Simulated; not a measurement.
Pb(Se,Te): Pb8Se5Te3

A 16-atom cell of Pb(Se,Te) started in the rock salt structure, site fractions Se 0.625, Te 0.375, short-range order -0.24 in the first shell of the mixed sites (0 is random, a negative value favours unlike neighbours), space group I4/mmm at the end, an ordered arrangement that its symmetry holds.

The mixing enthalpy is taken against the end members in the rock salt type, relaxed in the same cell and mesh.

Calculation: PBE (plane waves to 420 eV, PAW). Scalar-relativistic, without spin–orbit coupling; with elements this heavy it can move edges by tenths of an eV. Its k-point mesh 4×4×4, Fermi–Dirac width 0.01 eV.

* **volume per atom**: 32.16 Å³
* **Pb–Se bonds**: 3.167 Å on average, from 3.110 to 3.182 (30)
* **Pb–Te bonds**: 3.203 Å on average, from 3.181 to 3.250 (18)
* **mixing enthalpy per site of the mixed sublattice**: 49 meV
* **departure of the mean lattice parameter from Vegard's line**: under 0.15 %, inside the noise of the relaxations
* **PBE gap over the mesh and listed points off it**: 0.27 eV

```yaml
crystal:
  lattice:
    - [0.00000, 6.35969, 6.36154]
    - [6.35969, 0.00000, 6.36154]
    - [6.35969, 6.35969, 0.00000]
  atoms:
    - { symbol: Pb, position: [0.00550, 0.99450, 0.99450] }
    - { symbol: Pb, position: [0.00550, 0.99450, 0.50550] }
    - { symbol: Pb, position: [0.00493, 0.50493, 0.99507] }
    - { symbol: Pb, position: [0.00000, 0.50000, 0.50000] }
    - { symbol: Pb, position: [0.50000, 0.00000, 0.00000] }
    - { symbol: Pb, position: [0.49507, 0.99507, 0.50493] }
    - { symbol: Pb, position: [0.49450, 0.50550, 0.99450] }
    - { symbol: Pb, position: [0.49450, 0.50550, 0.50550] }
    - { symbol: Se, position: [0.25000, 0.25000, 0.25000] }
    - { symbol: Se, position: [0.25000, 0.25000, 0.75000] }
    - { symbol: Te, position: [0.25000, 0.75000, 0.25000] }
    - { symbol: Se, position: [0.25000, 0.75000, 0.75000] }
    - { symbol: Te, position: [0.75000, 0.25000, 0.25000] }
    - { symbol: Te, position: [0.75000, 0.25000, 0.75000] }
    - { symbol: Se, position: [0.75000, 0.75000, 0.25000] }
    - { symbol: Se, position: [0.75000, 0.75000, 0.75000] }
```
